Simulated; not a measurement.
Unnamed-code run on TiAl (P1, 2 atoms in the cell): self-consistent single point

Method of the run: PBE (plane waves, PAW; the unnamed code).

Input:

Unnamed-code input:
```yaml
# TiAl
crystal:
  lattice:
    - [2.830000, 0.000000, 0.000000]
    - [0.000000, 2.830000, 0.000000]
    - [0.000000, 0.000000, 4.070000]
  atoms:
    - { symbol: Ti, position_ang: [0.010519, -0.043497, 0.048238] }
    - { symbol: Al, position_ang: [1.404481, 1.458497, 1.986762] }
kpoints:
  mp_grid: { grid: [8, 8, 6] }
hamiltonian:
  xc: pbe
  pseudopotentials: { kind: paw }
scf:
  occupations: { method: fermi_dirac, width: 0.136 eV }
output:
  forces: true
  eigenvalues: true
  stress: true
```

Log, with long lists cut:

```
WARN basis.ecutwfc = 420 eV, the default
WARN dft: RAYON_NUM_THREADS=1 ignored (pool sized by the plan → 1); use --threads N
Pseudopotentials: kind: paw
Pseudopotential: Ti, paw, valence charge 12
Pseudopotential: Al, paw, valence charge 3
Crystal: 2 atoms, lattice volume = 32.596 Å³
Basis set: ecut = 420 eV, 657 PW (Γ), exchange–correlation on 40×40×60 points (8 copies of the dense FFT grid, shifted against one another)
Bands: 12, of which v1, the nominal top of the filled ones, is band 8 counted from 1 (7 counted from 0)
Symmetry: 1 space group operations
Space group: P1 (ITA 1), of the structure as read, at distance tolerance 3.2e-5 Å
k-points: 196 of 384 (time reversal used)
Initial density: superposition of atomic densities (neutral atoms: chi_scale 0, normalization atom), corrected by the library's trained network
Initial wavefunctions: pseudopotential atomic-orbital guess
Eigensolver: davidson
Functional: x = pbe(κ = 0.804, μ = 0.2195149727645171), c = pbe(β = 0.06672455060314922)
SCF iter   1: F=—  HF=-3037.989406 eV  |F-HF|=—  |Δ(HF+E_count)|=         —  Δρ=2.46e-3  dr2=1.71e-3  ethr=1.77e-3  ⟨swp⟩=4.9  Hψ=11761  notcnv=0
all-band conjugate gradients solve this SCF's bands
preconditioner: auto → none
SCF iter   2: F=—  HF=-3037.989228 eV  |F-HF|=—  |Δ(HF+E_count)|=   1.78e-4  Δρ=1.48e-3  dr2=7.32e-4  ethr=1.14e-5  ⟨swp⟩=1.3  Hψ=3979  notcnv=0
SCF iter   3: F=—  HF=-3037.989211 eV  |F-HF|=—  |Δ(HF+E_count)|=   1.75e-5  Δρ=2.02e-4  dr2=2.21e-5  ethr=4.88e-6  ⟨swp⟩=2.1  Hψ=2874  notcnv=0
SCF iter   4: F=—  HF=-3037.989213 eV  |F-HF|=—  |Δ(HF+E_count)|=   2.58e-6  Δρ=7.50e-5  dr2=4.27e-6  ethr=1.48e-7  ⟨swp⟩=2.1  Hψ=3454  notcnv=0
SCF iter   5: F=—  HF=-3037.989212 eV  |F-HF|=—  |Δ(HF+E_count)|=   9.60e-7  Δρ=2.74e-5  dr2=2.63e-7  ethr=2.84e-8  ⟨swp⟩=2.1  Hψ=2780  notcnv=0
SCF iter   6: F=-3037.989212 eV  HF=-3037.989212 eV  |F-HF|=1.23e-8  |Δ(HF+E_count)|=   3.86e-8  Δρ=6.84e-6  dr2=1.85e-8  ethr=6.67e-10  ⟨swp⟩=4.0  Hψ=6660  notcnv=0
SCF 1 converged in 6 iterations: F = -3037.989212 eV  dr2 = 1.85e-8
SCF converged after 6 iterations
Free energy (F): -3037.989212 eV
Harris-Foulkes:  -3037.989212 eV  (|F-HF|=1.23e-8)
Internal energy: -3037.879250 eV  (E = F + TS)
E sigma→0 (E₀):  -3037.934231 eV
Entropy (-TS):   -0.109962 eV (-54.981 meV/atom)
Fermi energy:    10.919812 eV
--- Per-component energies (eV) ---
  E_band       = -165.623014
  E_kinetic    = 296.487056
  E_local      = -1080.225128  (includes V_loc(G=0)·N_el)
  E_nonlocal   = 19.188952
  E_hartree    = 462.904213
  E_xc         = -137.707210
  E_vxc        = -151.569309  (∫ρ·V_xc dr)
  E_paw        = -1515.575635  (= ΣΔE_a)
  E_vpaw       = -175.312082  (= ΣTr[D̂ρ^β])
  E_aug_tail   = 0.000122  (compensation charges beyond the density's cutoff)
  E_ewald      = -1082.951620
  E_smearing   = -0.109962  (= −TS)
  E_closure    = 0.000000  (closes the sum)
  Σ components = -3037.989212   (vs F -3037.989212, Δ=0.00e0)
--- Forces (eV/Å), atoms counted from 1 ---
  atom   1  Ti    -0.09438093     0.38532416    -0.56950985
  atom   2  Al     0.09437873    -0.38531680     0.56955123
  max |Σ_I F_I| component: 4.14e-5 eV/Å
--- Stress (GPa, compression-positive) ---
        0.418267      -0.059561       0.165257
       -0.059561       0.295169      -0.673812
        0.165257      -0.673812       0.356313
  P = ⅓ Tr σ = 0.3566 GPa (3.566 kbar)
  The stress holds the Pulay correction. Without it, at fixed plane waves, as pw.x and ABINIT print it: P = 0.3133 GPa
--- Band table (eV; the first three rows and the last of 196) ---
  k-point 0: bands = ["-45.6850", "-22.0722", "-21.6639", "-21.6638", "1.9153", "9.0387", "10.0583", "10.6092", "13.0557", "13.0657", "14.1809", "17.0563"]
  k-point 1: bands = ["-45.6848", "-22.0764", "-21.6637", "-21.6637", "2.1661", "8.0857", "10.0985", "11.0170", "12.9595", "12.9677", "14.1843", "17.8664"]
  k-point 2: bands = ["-45.6845", "-22.0849", "-21.6635", "-21.6634", "2.8366", "6.5493", "10.1820", "11.4222", "12.7834", "12.7897", "14.1910", "19.0656"]
  k-point 195: bands = ["-45.5729", "-22.0634", "-22.0631", "-21.9737", "8.3910", "8.6609", "8.6698", "12.6409", "13.0068", "13.6585", "15.0309", "15.0563"]
```

The run converged in 6 iterations.

The starting cell has typed, rounded lattice constants, without a prior relaxation at this level. Its atoms were displaced at random from the sites of space group no. 123. Spin polarisation is off. The unnamed code's pressure includes its estimate of the finite-basis (Pulay) stress.
